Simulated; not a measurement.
The starting structures come from a database of crystals and need not be the phases stable at ambient conditions.

 Where the default PAW files enter, the runs use the earlier of the program's two default sets.

Evanescent states of YOF (R-3m, not sure to be the ambient phase, 6 atoms a cell, 13.1 Å³ an atom, -2 GPa at this level) along the normal of (101)

Calculation: PBEsol (plane waves, PAW).

The gap is the functional's own, uncorrected, and κ follows it; spin-orbit coupling is left out.

Energies count from the valence-band top; κ is the least over a 8×6 mesh across the current.

```csv
E (eV),κ (1/Å),where
0.12,0.214,off Γ
0.34,0.334,Γ
0.57,0.363,Γ
0.81,0.384,Γ
1.03,0.400,Γ
1.26,___,Γ
1.50,___,Γ
1.73,___,Γ
1.96,___,Γ
2.19,___,Γ
2.42,___,Γ
2.65,___,Γ
2.88,___,Γ
3.10,___,Γ
3.33,___,Γ
3.56,___,Γ
3.79,___,Γ
4.03,0.357,Γ
4.25,0.335,Γ
4.49,0.308,Γ
4.71,0.241,off Γ
4.95,0.064,off Γ
```

Q: What belongs in the gaps?

A: 
- 1.26, κ (1/Å): 0.412
- 1.50, κ (1/Å): 0.420
- 1.73, κ (1/Å): 0.426
- 1.96, κ (1/Å): 0.429
- 2.19, κ (1/Å): 0.431
- 2.42, κ (1/Å): 0.430
- 2.65, κ (1/Å): 0.426
- 2.88, κ (1/Å): 0.421
- 3.10, κ (1/Å): 0.414
- 3.33, κ (1/Å): 0.404
- 3.56, κ (1/Å): 0.391
- 3.79, κ (1/Å): 0.376
